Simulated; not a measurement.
Structure of amorphous Hf18O35 (periodic cell):

```yaml
crystal:
  lattice:
    - [8.67575, 0.20340, 0.09096]
    - [0.20340, 8.58299, 0.10583]
    - [0.09096, 0.10583, 8.88848]
  atoms:
    - { symbol: Hf, position: [0.82443, 0.72596, 0.47617] }
    - { symbol: Hf, position: [0.79298, 0.69658, 0.06236] }
    - { symbol: Hf, position: [0.39549, 0.54424, 0.01914] }
    - { symbol: Hf, position: [0.51903, 0.89075, 0.28200] }
    - { symbol: Hf, position: [0.98793, 0.35776, 0.95751] }
    - { symbol: Hf, position: [0.28497, 0.29378, 0.76611] }
    - { symbol: Hf, position: [0.03484, 0.37069, 0.49643] }
    - { symbol: Hf, position: [0.90371, 0.05959, 0.72796] }
    - { symbol: Hf, position: [0.69284, 0.50186, 0.75887] }
    - { symbol: Hf, position: [0.38003, 0.58242, 0.55086] }
    - { symbol: Hf, position: [0.50716, 0.93012, 0.63989] }
    - { symbol: Hf, position: [0.26427, 0.99932, 0.99650] }
    - { symbol: Hf, position: [0.09965, 0.71837, 0.78613] }
    - { symbol: Hf, position: [0.96407, 0.10063, 0.28730] }
    - { symbol: Hf, position: [0.14324, 0.72835, 0.24455] }
    - { symbol: Hf, position: [0.37622, 0.26826, 0.31309] }
    - { symbol: Hf, position: [0.74103, 0.41973, 0.31794] }
    - { symbol: Hf, position: [0.66969, 0.15649, 0.04629] }
    - { symbol: O, position: [0.93599, 0.13603, 0.52106] }
    - { symbol: O, position: [0.35273, 0.77517, 0.07379] }
    - { symbol: O, position: [0.19733, 0.50673, 0.89674] }
    - { symbol: O, position: [0.68381, 0.67259, 0.27520] }
    - { symbol: O, position: [0.52073, 0.42333, 0.41670] }
    - { symbol: O, position: [0.04592, 0.28262, 0.73682] }
    - { symbol: O, position: [0.35547, 0.75147, 0.38558] }
    - { symbol: O, position: [0.59959, 0.68425, 0.61588] }
    - { symbol: O, position: [0.20279, 0.23223, 0.98536] }
    - { symbol: O, position: [0.61078, 0.62952, 0.94246] }
    - { symbol: O, position: [0.66565, 0.91093, 0.45367] }
    - { symbol: O, position: [0.15552, 0.97124, 0.19153] }
    - { symbol: O, position: [0.98229, 0.57183, 0.35046] }
    - { symbol: O, position: [0.46116, 0.44335, 0.76423] }
    - { symbol: O, position: [0.02613, 0.72744, 0.04639] }
    - { symbol: O, position: [0.14264, 0.24442, 0.31748] }
    - { symbol: O, position: [0.33053, 0.77361, 0.71403] }
    - { symbol: O, position: [0.28487, 0.33762, 0.53808] }
    - { symbol: O, position: [0.27658, 0.50889, 0.21388] }
    - { symbol: O, position: [0.91377, 0.14942, 0.05274] }
    - { symbol: O, position: [0.38890, 0.08364, 0.79243] }
    - { symbol: O, position: [0.52262, 0.35462, 0.10258] }
    - { symbol: O, position: [0.09290, 0.95625, 0.84371] }
    - { symbol: O, position: [0.14359, 0.58490, 0.59814] }
    - { symbol: O, position: [0.72170, 0.18654, 0.26705] }
    - { symbol: O, position: [0.76163, 0.28600, 0.85160] }
    - { symbol: O, position: [0.83980, 0.45822, 0.11239] }
    - { symbol: O, position: [0.80959, 0.47345, 0.55182] }
    - { symbol: O, position: [0.44316, 0.07999, 0.14331] }
    - { symbol: O, position: [0.42280, 0.06001, 0.44334] }
    - { symbol: O, position: [0.68309, 0.00081, 0.76577] }
    - { symbol: O, position: [0.95702, 0.86343, 0.34563] }
    - { symbol: O, position: [0.92559, 0.82602, 0.65764] }
    - { symbol: O, position: [0.69206, 0.91658, 0.09786] }
    - { symbol: O, position: [0.89619, 0.57526, 0.84511] }
```

Methods: PBE, scalar-relativistic without spin-orbit coupling; r2SCAN, scalar-relativistic without spin-orbit coupling; HSE06, scalar-relativistic without spin-orbit coupling. Neutral PBE cell, which sets geometry, pressure and energy: sampling: a 2×2×2 Γ-centred mesh; Fermi-Dirac width 0.02 eV; no spin polarisation. The usual formal charges leave 2 electrons over, so the level spacing at the Fermi energy parts defect or band states and needn't be the band gap. Exact exchange is cut at the faces of this 9 Å cell, which leaves hybrid gaps a finite-size error.

It comes from a melt-quench run on a machine-learned potential (CHGNet), relaxed afterwards by DFT. O atoms were pushed apart under 1.9 Å during the dynamics, to hinder bonds among them. The hot cell started wider than the set density and was brought back towards it in steps. It is the lowest in DFT energy of 4 quenches. It is a model cell: composition and starting density were chosen by hand, and all elements were melted together. No dispersion term was used. Its density started from a set value of 9.47 and ended at 9.47 g/cm³. The quench (nominally 73 K/ps over its main leg) was far faster than any real one, so the model tends to hold more defects than a real film. One small periodic cell is one sample of the glass; other quenches scatter about these values. The volume was held where the preparation left it and the shape relaxed.

Give the pressure, the energy against reference phases and the spacing of the highest filled and lowest empty levels.


```json
{
  "Pressure on a 2×2×2 Γ-centred mesh": "-0.72 GPa",
  "Largest force and stress component on that mesh (the relaxation ran on one k-point at (1/4, 1/4, 1/4))": "0.04 eV/Å and 0.7 GPa",
  "Energy relative to HfO2 (P2_1/c) + hcp Hf (lowest mix at this level among the phases computed, not always the ambient ones)": "0.180 eV/atom",
  "Level spacing at the Fermi energy on a 2×2×2 Γ-centred mesh (PBE)": "0.67 eV",
  "Level spacing at the Fermi energy at the zone centre (PBE)": "0.80 eV",
  "Level spacing at the Fermi energy at the zone centre (r2SCAN)": "0.98 eV",
  "Level spacing at the Fermi energy at the zone centre (HSE06)": "1.54 eV",
  "Distance between the nearest levels spread over more than a fifth of the atoms or a third of the atoms of their main element (six at least) (PBE, zone centre)": "0.80 eV"
}
```

At PBE and the zone centre, how localised are the states just below and above the Fermi level (participation number: the atoms over which a state spreads)?

The highest filled state is spread over 7.9 atoms' worth, largest on Hf17, with weights by element (charge in smoothed Voronoi cells) Hf 0.66, O 0.34. The lowest empty state is spread over 23.4 atoms' worth, largest on Hf6, with weights by element (charge in smoothed Voronoi cells) Hf 0.59, O 0.41.

Cut-offs for bonds: Hf-Hf 3.34 Å, Hf-O 2.66 Å, O-O 1.58 Å. Two cations that share two anions don't count as bonded, nor two that share one unless they lie closer than Hf-Hf 3.25 Å.

A PBE run started with 1 μB on atoms that lack a bond or may hold spare charge lost its moments; other starts weren't tried.
